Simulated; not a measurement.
Worked example: relaxation of the atoms of ScAg (P4mm, 2 atoms in the cell) in the unnamed code.

Method of the run: LDA (PW92), default PAW files made with PBE (plane waves; the unnamed code).

The change in words: one atom moved by 0.15 angstrom; relax: default → atoms; relax.f_tol: default → 0.05 eV/Å. Reference geometry:
```
ScAg
1.0
    3.41084     0.00000     0.00000
    0.00000     3.41084     0.00000
    0.00000     0.00000     3.41084
Sc Ag
1 1
Direct
  0.50000   0.50000   0.50000
  0.00000   0.00000   0.00000
```

Reference input (self-consistent single point, DFT, LDA (PW92), plane waves, default PAW files made with PBE): basis.ecutwfc = 420 eV; kpoints.mp_grid.grid = 10 10 10; hamiltonian.xc = lda; hamiltonian.pseudopotentials = {kind: paw} (the program's default PAW files); scf.occupations.method = fermi_dirac; scf.occupations.width = 0.1 eV. This run's input differs from it in these lines:

```diff
@@ -6,3 +6,3 @@
   atoms:
-    - { symbol: Sc, position_ang: [1.70541850, 1.70541850, 1.70541850] }
+    - { symbol: Sc, position_ang: [1.70541850, 1.70541850, 1.85541688] }
     - { symbol: Ag, position_ang: [0.00000000, 0.00000000, 0.00000000] }
@@ -17,2 +17,4 @@
   occupations: { method: fermi_dirac, width: 0.1 }
+relax:
+  f_tol: 0.05
 output:
```

Log, with long lists cut:

```
   [... SCF lines of the steps left out ...]
relax step   1: F+E_penalty+E_count = -9547.76815573 eV  Δ(F+E_penalty+E_count) = +0.000e0 eV  max|allowed force component| = 3.900e-1 eV/Å  Δτ_max = 0.0000 Å  (6 SCF iters, dr2 threshold 6.25e-5 eV, accepted)
relax step   2: F+E_penalty+E_count = -9547.79732215 eV  Δ(F+E_penalty+E_count) = -2.917e-2 eV  max|allowed force component| = 6.321e-3 eV/Å  Δτ_max = 0.0738 Å  (6 SCF iters, dr2 threshold 9.51e-6 eV, accepted)
relax step   3: F+E_penalty+E_count = -9547.79732215 eV  Δ(F+E_penalty+E_count) = -4.438e-10 eV  max|allowed force component| = 6.347e-3 eV/Å  Δτ_max = 0.0000 Å  (6 SCF iters, accepted)
the relaxation is at rest under the 8 symmetry operations that the run kept from its start: a minimum is not shown …
Stability not checked: this state was not tested for a lower state beside it, because too few of the mixer's solves of this state at the end of the SCF gave a …
Free energy (F): -9547.797322 eV
Internal energy: -9547.733372 eV  (E = F + TS)
E sigma→0 (E₀):  -9547.765347 eV
Entropy (-TS):   -0.063950 eV (-31.975 meV/atom)
Fermi energy:    13.353657 eV
--- Forces (eV/Å), atoms counted from 1 ---
  atom   1  Sc     0.00000000     0.00000000    -0.00634730
   [... lines left out ...]
  The stress holds the Pulay correction. Without it, at fixed plane waves, as pw.x and ABINIT print it: P = -5.5454 GPa
--- Relaxed structure (3 steps of the walk, 3 accepted, 0 SCFs on fresh bases) ---
  F+E_penalty+E_count = -9547.79732215 eV   max|allowed force component| = 6.347e-3 eV/Å
  atoms:
    - { symbol: Sc, position: [0.5, 0.5, 0.5223480813775625] }
    - { symbol: Ag, position: [-1.4116256100681708e-35, 0.0, 0.02162891898920952] }
```

The run converged.  The full log also holds: “iter 2 did not close the SCF: its close was put off for the readings that it lacked (scf_convergence_deferred on its scf_iter line)”. The full log also holds: “iter 3 did not close the SCF: its close was put off for the readings that it lacked (scf_convergence_deferred on its scf_iter line)”.

Summary of the result:
* **Free energy E − TS (on the zero of these files)**: -9547.7973 eV
* **Fermi level (on the code's own zero)**: 13.35 eV
* **Pressure**: -5.53 GPa
* **Largest force (vector length)**: 0.006 eV/Å
* **Relaxation steps**: 3

The starting cell comes from a database of computed structures (which also holds hypothetical and non-ambient phases and stackings), without a prior relaxation at this level. Its lattice was rescaled by up to half a per cent. For this run, on top of that: one atom moved by 0.15 angstrom. The relaxation keeps the symmetry of its start, so its end need not be a minimum. The unnamed code's pressure includes its estimate of the finite-basis (Pulay) stress.

Keys are those of the unnamed code.
